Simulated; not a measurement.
Start of a relaxation of rutile TiO2 strained to rutile SnO2 (strained as in a stack):

```yaml
crystal:
  lattice:
    - [4.82742, 0.00000, 0.00000]
    - [0.00000, 4.82742, 0.00000]
    - [0.00000, 0.00000, 2.90512]
  atoms:
    - { symbol: Ti, position: [0.00000, 0.00000, 0.00000] }
    - { symbol: Ti, position: [0.50000, 0.50000, 0.50000] }
    - { symbol: O, position: [0.30513, 0.30513, 0.00000] }
    - { symbol: O, position: [0.19487, 0.80513, 0.50000] }
    - { symbol: O, position: [0.80513, 0.19487, 0.50000] }
    - { symbol: O, position: [0.69487, 0.69487, 0.00000] }
```

Calculation: PBE (plane waves to 420 eV, PAW). No spin–orbit coupling; the runs are not spin-polarised. Its k-point mesh 6×6×9, Fermi–Dirac width 0.01 eV.

Held fixed: cell quantities a, b, gamma; free forces relaxed under 0.02 eV/Å.

What does it relax into, and how much energy is released?

The energy falls by 0.021 eV, and the end has space group P4_2/mnm, which the start had and the run cannot lower.

```yaml
crystal:
  lattice:
    - [4.82742, 0.00000, 0.00000]
    - [0.00000, 4.82742, 0.00000]
    - [0.00000, 0.00000, 2.90453]
  atoms:
    - { symbol: Ti, position: [0.00000, 0.00000, 0.00000] }
    - { symbol: Ti, position: [0.50000, 0.50000, 0.50000] }
    - { symbol: O, position: [0.30878, 0.30878, 0.00000] }
    - { symbol: O, position: [0.19122, 0.80878, 0.50000] }
    - { symbol: O, position: [0.80878, 0.19122, 0.50000] }
    - { symbol: O, position: [0.69122, 0.69122, 0.00000] }
```
